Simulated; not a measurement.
**Worked sum: formation energy of GaS (P6₃/mmc) from the elements**

This concerns the formation energy of GaS (P6₃/mmc) from the elements. Reaction: S (Fddd) + Ga (Cmce) → GaS (P6₃/mmc). Negative: the products are lower in energy. The value is per atom of the solid.

GaS (P6₃/mmc), 8 atoms in the cell. Conventional cell: a = b = 3.5906 Å, c = 15.4483 Å, α = β = 90.00°, γ = 120.00°.

Setting: static, neutral cells (PAW) whose structures rest at the PBE+D3(BJ) level. The program runs with its default PAW set. Other levels take these structures. The lattices are those relaxed with PBE+D3(BJ), so at other levels the solids can be strained, which adds to the spread. Larger cells are relaxed from a start prepared with the learned potential CHGNet, on a coarser mesh till forces fall under 0.03 eV/Å, which some starts already meet.

Total energies of the cells in eV, at zero smearing width. They compare only within one column; the weights balance every element.

```
cell           atoms  weight    PBE+D3(BJ)        PBEsol
-------------  -----  ------  ------------  ------------
GaS (P6₃/mmc)      8      +8  -18747.65945  -18517.63757
S (Fddd)          32      −1  -28872.18943  -28316.48230
Ga (Cmce)          4      −8  -15133.25202  -14972.80522
```

PBE+D3(BJ): 8 × (-18747.65945) − (-28872.18943) − 8 × (-15133.25202) = -43.070 eV; dividing by 64 atoms gives -0.67 eV/atom.

PBEsol: 8 × (-18517.63757) − (-28316.48230) − 8 × (-14972.80522) = -42.177 eV; dividing by 64 atoms gives -0.66 eV/atom.

What follows from the PBE+D3(BJ) value: A formula unit of GaS has 2 atoms, so it forms with -0.6730 × 2 = -1.346 eV, or -129.9 kJ/mol at 96.485 kJ/mol per eV.
